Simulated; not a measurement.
A periodic model of amorphous Hf₁₈O₃₇Mg:

```yaml
crystal:
  lattice:
    - [8.96790, 0.00000, 0.00000]
    - [0.00000, 8.96790, 0.00000]
    - [0.00000, 0.00000, 8.96790]
  atoms:
    - { symbol: Hf, position: [0.29956, 0.46416, 0.10335] }
    - { symbol: Hf, position: [0.39931, 0.15162, 0.95767] }
    - { symbol: Hf, position: [0.43091, 0.67462, 0.51173] }
    - { symbol: Hf, position: [0.17184, 0.84695, 0.87601] }
    - { symbol: Hf, position: [0.90783, 0.68069, 0.17778] }
    - { symbol: Hf, position: [0.07226, 0.74511, 0.56464] }
    - { symbol: Hf, position: [0.19409, 0.91935, 0.25340] }
    - { symbol: Hf, position: [0.37754, 0.02626, 0.61168] }
    - { symbol: Hf, position: [0.61403, 0.52985, 0.86943] }
    - { symbol: Hf, position: [0.75738, 0.16504, 0.99581] }
    - { symbol: Hf, position: [0.01056, 0.30025, 0.25238] }
    - { symbol: Hf, position: [0.68530, 0.03128, 0.36060] }
    - { symbol: Hf, position: [0.01360, 0.12063, 0.64483] }
    - { symbol: Hf, position: [0.53430, 0.81577, 0.09313] }
    - { symbol: Hf, position: [0.76800, 0.42918, 0.50060] }
    - { symbol: Hf, position: [0.97337, 0.46855, 0.87693] }
    - { symbol: Hf, position: [0.42488, 0.29692, 0.38554] }
    - { symbol: Hf, position: [0.75129, 0.87343, 0.69971] }
    - { symbol: O, position: [0.63107, 0.78343, 0.87776] }
    - { symbol: O, position: [0.05314, 0.83822, 0.07162] }
    - { symbol: O, position: [0.71875, 0.81398, 0.22922] }
    - { symbol: O, position: [0.83311, 0.00310, 0.52299] }
    - { symbol: O, position: [0.54679, 0.50309, 0.41672] }
    - { symbol: O, position: [0.22559, 0.58518, 0.52411] }
    - { symbol: O, position: [0.32312, 0.25031, 0.57865] }
    - { symbol: O, position: [0.30290, 0.81449, 0.67577] }
    - { symbol: O, position: [0.83081, 0.08103, 0.80372] }
    - { symbol: O, position: [0.15399, 0.98162, 0.49697] }
    - { symbol: O, position: [0.38233, 0.77624, 0.29200] }
    - { symbol: O, position: [0.58488, 0.03930, 0.08422] }
    - { symbol: O, position: [0.04282, 0.76920, 0.34190] }
    - { symbol: O, position: [0.14226, 0.12461, 0.20531] }
    - { symbol: O, position: [0.86534, 0.49799, 0.30772] }
    - { symbol: O, position: [0.46703, 0.60089, 0.04342] }
    - { symbol: O, position: [0.99665, 0.88522, 0.73766] }
    - { symbol: O, position: [0.64859, 0.24416, 0.45118] }
    - { symbol: O, position: [0.80799, 0.59043, 0.99158] }
    - { symbol: O, position: [0.05704, 0.32155, 0.73367] }
    - { symbol: O, position: [0.82423, 0.13624, 0.22128] }
    - { symbol: O, position: [0.47283, 0.54808, 0.70208] }
    - { symbol: O, position: [0.29172, 0.35342, 0.91335] }
    - { symbol: O, position: [0.21992, 0.39355, 0.30655] }
    - { symbol: O, position: [0.11961, 0.62822, 0.80346] }
    - { symbol: O, position: [0.21377, 0.06546, 0.80087] }
    - { symbol: O, position: [0.94666, 0.27724, 0.47419] }
    - { symbol: O, position: [0.33080, 0.92549, 0.03647] }
    - { symbol: O, position: [0.56984, 0.86521, 0.55289] }
    - { symbol: O, position: [0.08129, 0.52980, 0.09095] }
    - { symbol: O, position: [0.78281, 0.44540, 0.73116] }
    - { symbol: O, position: [0.51286, 0.07401, 0.78215] }
    - { symbol: O, position: [0.44578, 0.06431, 0.38343] }
    - { symbol: O, position: [0.93306, 0.29989, 0.02632] }
    - { symbol: O, position: [0.42501, 0.28009, 0.15792] }
    - { symbol: O, position: [0.84792, 0.68926, 0.58978] }
    - { symbol: O, position: [0.60347, 0.31381, 0.94087] }
    - { symbol: Mg, position: [0.25955, 0.43086, 0.69809] }
```

Methods: PBE, scalar-relativistic without spin-orbit coupling; r2SCAN, scalar-relativistic without spin-orbit coupling; HSE06, scalar-relativistic without spin-orbit coupling. Neutral PBE cell, which sets geometry, pressure and energy: sampling: a 2×2×2 Γ-centred mesh; Fermi-Dirac width 0.02 eV; no spin polarisation. Exact exchange is cut at the faces of this 9 Å cell, which leaves hybrid gaps a finite-size error.

The cell was made by melting and quenching with the CHGNet potential and then relaxed with DFT. O atoms were pushed apart during the dynamics, to hinder bonds among them. The hot cell started wider than the set density and was brought back towards it in steps. It is the lowest in DFT energy of 2 quenches. It is a model cell: composition and starting density were chosen by hand, and all elements were melted together. No dispersion term was used. The quench was far faster than any real one, so the model tends to hold more defects than a real film. A cell of this size samples the disorder only roughly. The volume was held where the preparation left it.

Question: Give the pressure, the energy against reference phases and the spacing of the highest filled and lowest empty levels.

Answer: 
- Pressure on a 2×2×2 Γ-centred mesh = -0.29 GPa
- Largest force and stress component on that mesh (the relaxation ran on the zone centre alone) = 0.08 eV/Å and 1.4 GPa
- Energy relative to HfO2 (P2_1/c) + rock-salt MgO (lowest mix at this level among the phases computed, not always the ambient ones) = 17.5 kJ/mol of atoms
- Level gap on a 2×2×2 Γ-centred mesh (PBE) = 3.57 eV
- Level gap at the zone centre (PBE) = 3.57 eV
- Level gap at the zone centre (r2SCAN) = 4.02 eV
- Level gap at the zone centre (HSE06) = 5.09 eV
- Distance between the nearest levels spread over more than a fifth of the atoms or a third of the atoms of their main element (six at least) (PBE, zone centre) = 3.94 eV

Question: At PBE and the zone centre, how localised are the states just below and above the Fermi level (participation number: the atoms over which a state spreads)?

Answer: The highest filled state is spread over 6.6 atoms' worth, largest on O42, with weights by element (charge in smoothed Voronoi cells) O 0.94, Hf 0.05, Mg 0.00. The lowest empty state is spread over 26.1 atoms' worth, largest on Hf4, with weights by element (charge in smoothed Voronoi cells) Hf 0.51, O 0.49, Mg 0.00.

At PBE the levels at the filled edge of the gap are localised (band-tail or defect states), and the nearest spread-out levels lie 3.9 eV apart at the zone centre.

Bonds are counted up to Hf-Hf 3.34 Å, Hf-O 2.72 Å, Hf-Mg 3.27 Å, O-O 1.58 Å, O-Mg 2.48 Å, Mg-Mg 3.19 Å. Two cations that share two anions don't count as bonded, nor two that share one unless they lie closer than Hf-Hf 3.25 Å, Hf-Mg 3.18 Å, Mg-Mg 3.10 Å.

Added carriers, by PBE, scalar-relativistic without spin-orbit coupling on the zone centre alone. Charged cells keep the cell fixed and stand in a uniform background, with no image correction, at a width of 0.01 eV; where the count is odd the moment is locked at 1 μB, unless the neutral cell bore moments. Each starts from the undistorted neutral geometry alone. PBE's self-interaction favours spread-out carriers, so it can miss traps that a hybrid finds.

Question: What happens at PBE when the cell takes an extra electron and the atoms relax?

Answer: Relaxation lowers the charged cell by 0.49 eV. The largest moves are O34 0.46 Å, O46 0.18 Å, Hf1 0.16 Å, Hf14 0.14 Å. The level that holds the added charge spreads over 9.8 atoms' worth, most on Hf4 (weight 0.23): a partly localised carrier. No bond crosses its cut-off with a change of over 0.15 Å (metal-metal contacts aside). Made neutral again at that geometry, the cell lies +0.86 eV from the neutral start.

Question: What happens at PBE when the cell takes a hole and the atoms relax?

Answer: Relaxation lowers the charged cell by 0.26 eV. The largest moves are Hf17 0.13 Å, O53 0.11 Å, O55 0.09 Å, O32 0.09 Å. The level that was emptied spreads over 4.6 atoms' worth, most on O42 (weight 0.40): a localised (trapped) carrier, which neighbours of that atom can share. No bond crosses its cut-off with a change of over 0.15 Å (metal-metal contacts aside). Made neutral again at that geometry, the cell lies +0.52 eV from the neutral start.
